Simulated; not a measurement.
Consider NaI in the rock salt structure (space group Fm-3m, No. 225; a = 6.402 Å). Axes: x, y, z lie along the cube axes.

All numbers come from PBEsol (PAW; 420 eV plane waves; no SOC).

For the base:

| Property | Value |
|---|---|
| Shortest interatomic distance | 3.201 Å |
| Valley order | Γ 3.60 eV; X along ⟨100⟩ 4.47 eV; L along ⟨111⟩ 4.96 eV |

Now apply this change: biaxial strain −1.50 %, plane normal [001], relaxed out of plane (Cartesian); in-plane vectors clamped, the third vector and the atoms free.

Question: What happens to the shortest interatomic distance, valley order and in-plane stress?

Answer: The shortest interatomic distance drops by 0.048 Å (3.201 Å → 3.153 Å); the valley order (the lowest conduction-band minima on the path, energy above the VBM, named in the base's zone) becomes Γ 3.65 eV; X along [100] 4.46 eV; X along [001] 4.49 eV; L along [1-1-1] 4.95 eV (base: Γ 3.60 eV; X along ⟨100⟩ 4.47 eV; L along ⟨111⟩ 4.96 eV); the mean in-plane stress (compression positive) comes out as +0.7 GPa.

With I present, leaving out spin-orbit coupling can change the band edges. The levels and masses belong to the bands next to the band gap. No phonon test of stability was made.
